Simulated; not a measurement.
## The (111) surface of fcc Ir in its 1x1 cell, outermost plane spacing 2.23 Å in the ideal cut

Level of theory: PBE (plane waves to 420 eV, PAW).

Slab: 16 atoms, 33.5 Å thick at the start; k 16x16x1, smearing 0.1 eV, dipole-corrected; all atoms relaxed; symmetry of the start imposed; no spin, no spin-orbit, no U.

```json
{
 "surface energy (mean of both faces)": "2.29 J/m^2",
 "surface_energy_before_relaxation": "2.32 J/m²",
 "work_function_of_the_top_face": "5.49 eV",
 "energy_released_by_relaxation": "0.026 eV",
 "cost": "very roughly 7 core-minutes"
}
```
